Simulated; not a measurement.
Coverage and cell size: F on 1x1 and 2x2 cells of the (001) surface of TiAl3 (cut with top plane 2 Al), one adsorbate a cell. Energies against ½ F2(g), without zero-point or thermal terms. Heights are over the mean of the top host atoms, not bond lengths. On the top site, symmetry keeps F right above its Al atom, so that site needn't be a minimum.

These are PBE (plane waves to 420 eV, PAW) values and carry that method's errors.

```csv
"site, area an adsorbate",atoms,E_ads (eV),height (Å),Δ work function (eV),rough cost
"bridge Al-Al (span 2.7 Å), 15 Å²",11,(withheld),1.36,0.34,about 80 core-seconds (a rough figure)
"bridge Al-Al (span 2.7 Å), 59 Å²",41,-4.19,1.38,0.12,roughly 6 core-minutes
"top Al, 15 Å²",11,-3.87,1.82,2.52,about 120 core-seconds (a rough figure)
"top Al, 59 Å²",41,(withheld),1.84,(withheld),very roughly 9 core-minutes
```

Problem. Complete the blanks.

Solution. 
- bridge Al-Al (span 2.7 Å), 15 Å², E_ads (eV): -4.03
- top Al, 59 Å², E_ads (eV): -4.12
- top Al, 59 Å², Δ work function (eV): 0.71
